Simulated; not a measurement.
Starting structure for SiH3 on the 1x1 (100) surface of rock-salt TiC (cut with top plane C + Ti), one in a 2x2 cell, started at the site 'hollow C-C-Ti-Ti'.

Host crystal: rock-salt TiC, a metal or without a clear band gap (PBE).

```
CELL_PARAMETERS angstrom
      6.12783     0.00000     0.00000
      0.00000     6.12783     0.00000
      0.00000     0.00000    25.50000
ATOMIC_POSITIONS crystal
  C  0.00000 0.00000 0.37102
  C  0.00000 0.50000 0.37102
  C  0.50000 0.00000 0.37102
  C  0.50000 0.50000 0.37102
  Ti 0.25000 0.25000 0.37574
  Ti 0.25000 0.75000 0.37574
  Ti 0.75000 0.25000 0.37574
  Ti 0.75000 0.75000 0.37574
  C  0.25000 0.25000 0.45751
  C  0.25000 0.75000 0.45751
  C  0.75000 0.25000 0.45751
  C  0.75000 0.75000 0.45751
  Ti 0.00000 0.00000 0.45820
  Ti 0.00000 0.50000 0.45820
  Ti 0.50000 0.00000 0.45820
  Ti 0.50000 0.50000 0.45820
  C  0.00000 0.00000 0.54249
  C  0.00000 0.50000 0.54249
  C  0.50000 0.00000 0.54249
  C  0.50000 0.50000 0.54249
  Ti 0.25000 0.25000 0.54180
  Ti 0.25000 0.75000 0.54180
  Ti 0.75000 0.25000 0.54180
  Ti 0.75000 0.75000 0.54180
  C  0.25000 0.25000 0.62898
  C  0.25000 0.75000 0.62898
  C  0.75000 0.25000 0.62898
  C  0.75000 0.75000 0.62898
  Ti 0.00000 0.00000 0.62426
  Ti 0.00000 0.50000 0.62426
  Ti 0.50000 0.00000 0.62426
  Ti 0.50000 0.50000 0.62426
  Si 0.50000 0.25000 0.71447
  H  0.72847 0.25000 0.73408
  H  0.38577 0.44786 0.73408
  H  0.38577 0.05214 0.73408
```

Computed with PBE (plane waves to 420 eV, PAW).

Model: 36-atom slab, 6.6 Å thick at the start under the adsorbate (thin: gaps and levels are the slab's own), 5x5x1 mesh, Fermi-Dirac 0.1 eV, dipole correction, 16 atoms held, the rest relaxed; start symmetry kept, larger cells not searched; no spin, no spin-orbit, no U, no dispersion correction. Held atoms (counted from 1): 1, 2, 3, 4, 5, 6, 7, 8, 9, 10, 11, 12, 13, 14, 15, 16.

**Question.** Which atoms move most when this structure relaxes, how far, and what energy is gained?

**Answer.** the energy falls by 1.80 eV. At the end it is bonded to C + 2 Ti. In PBE it is, or lies within 0.03 eV of, the lowest of the starts that converged. Moves over a fifth of the largest (Å, atoms counted from 1):

| atom | Δx | Δy | Δz |
|---|---|---|---|
| Si33 | 1.02 | 0.00 | -0.33 |
| H35 | 0.83 | 0.01 | -0.59 |
| H36 | 0.83 | -0.01 | -0.59 |
| H34 | 0.68 | 0.00 | 0.22 |

Path of the relaxation:

```tsv
step	E − E_final (eV)	largest force component (eV/Å)
1	1.805	0.651
2	1.540	1.026
4	0.696	1.852
5	0.267	1.387
6	0.067	0.435
7	0.013	0.300
9	0.000	0.050
10	0.000	0.021
```
